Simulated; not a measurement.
Input:

```
CELL_PARAMETERS angstrom
      0.00000     2.27424     2.27424
      2.27424     0.00000     2.27424
      2.27424     2.27424     0.00000
ATOMIC_POSITIONS crystal
  Ga 0.00000 0.00000 0.00000
  N  0.75000 0.75000 0.75000
```

All values below come from PBE, rigid bands (plane waves, PAW, scalar-relativistic). Condition of this run: functional PBE, cell relaxed with it. How the cell was made: cell and atoms relaxed with PBE.

### Question
What conductivity effective mass do dilute electrons have at 300 K?

### Answer
0.154 mₑ.

### Question
What conductivity effective mass do dilute holes have at 300 K?

### Answer
0.97 mₑ.

### Question
And the band gap?

### Answer
1.54 eV at this level; semilocal functionals usually fall short of the measured gap.

Rigid bands, one relaxation time for all states, no polarons. Spin-orbit coupling is left out; where it splits the top of the valence band it changes the hole mass and lowers the gap by about a third of the splitting.

GaN (F-43m) is not the form stable at room temperature and pressure; it is a metastable, high-pressure, high- or low-temperature or hypothetical form.
